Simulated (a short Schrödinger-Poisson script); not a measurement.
MOS inversion layer, ZrO2 on p-type Si(100)

Stack: MOS inversion layer, ZrO2 on p-type Si(100), at 300 K.

```tsv
layer	material	thickness (nm)	Na (cm⁻³)
1	ZrO2	11.4	-
2	Si	880	1.2e17
```

The device is made up for the run: typed textbook-type constants, with dimensions and the other settings drawn at random. ZrO2: permittivity 25, conduction-band edge (eV) 1.45, gap (eV) 5.7, electron mass (mₑ) 0.3. Si: permittivity 11.7, conduction-band edge (eV) 0, gap (eV) 1.124, Nv at 300 K (cm⁻³) 3.1e19.

Channel valleys (confinement mass, in-plane density-of-states mass, number): Δ2 0.916, 0.19, 2; Δ4 0.19, 0.417, 4. At the gate the conduction-band edge of layer 1 lies 1.96 eV − eVg above the Fermi level of the channel; the field vanishes at the back. Gaps are held at their typed values at every temperature. Mesh 0.03 nm at interfaces.

Solved with a short Schrödinger-Poisson script written for these runs: 1D Poisson equation in equilibrium, electrons quantum, Hartree (BenDaniel-Duke, 12 states a valley, the channel's in-plane mass for all, wave functions ending at the dielectric), parabolic valleys, classical holes, full ionisation, no traps, pinning or gate leakage.

| Vg (V) | electrons (cm⁻²) | C (μF/cm²) | Δ2 E0 (meV) | Δ2 E1 (meV) | Δ4 E0 (meV) | Δ4 E1 (meV) |
|---|---|---|---|---|---|---|
| 0.35 | 1.06e8 | 0.112 | 297.9 | 335.7 | 332.7 | 395.2 |
| 0.4 | 6.13e8 | 0.112 | 251.9 | 290.5 | 287.5 | 351.5 |
| 0.45 | 3.53e9 | 0.124 | 206.0 | 245.5 | 242.4 | 307.9 |
| 0.5 | 1.94e10 | 0.198 | 161.4 | 201.8 | 198.6 | 265.5 |
| 0.55 | 8.69e10 | 0.440 | 121.7 | 163.4 | 160.2 | 228.6 |
| 0.6 | 2.58e11 | 0.769 | 92.3 | 135.9 | 132.7 | 202.6 |
| 0.65 | 5.27e11 | 1.00 | 72.1 | 118.3 | 115.0 | 186.7 |
| 0.7 | 8.57e11 | 1.14 | 57.7 | 106.6 | 103.4 | 176.7 |
| 0.75 | 1.23e12 | 1.24 | 46.7 | 98.3 | 95.1 | 169.9 |
| 0.8 | 1.62e12 | 1.30 | 37.6 | 92.1 | 88.8 | 165.0 |
| 0.85 | 2.03e12 | 1.35 | 30.0 | 87.1 | 83.9 | 161.4 |
| 0.9 | 2.46e12 | 1.39 | 23.4 | 83.1 | 79.8 | 158.5 |
| 0.95 | 2.89e12 | 1.41 | 17.4 | 79.6 | 76.4 | 156.2 |
| 1 | 3.34e12 | 1.44 | 12.1 | 76.7 | 73.5 | 154.3 |
| 1.05 | 3.79e12 | 1.46 | 7.1 | 74.1 | 70.9 | 152.7 |
| 1.1 | 4.25e12 | 1.48 | 2.5 | 71.9 | 68.7 | 151.3 |
| 1.15 | 4.71e12 | 1.49 | -1.8 | 69.8 | 66.6 | 150.2 |
| 1.2 | 5.18e12 | 1.50 | -5.9 | 67.9 | 64.8 | 149.1 |
| 1.25 | 5.65e12 | 1.52 | -9.7 | 66.2 | 63.0 | 148.2 |
| 1.3 | 6.12e12 | 1.53 | -13.4 | 64.6 | 61.5 | 147.3 |
| 1.35 | 6.60e12 | 1.54 | -17.0 | 63.1 | 60.0 | 146.6 |

Subbands count from the Fermi level.
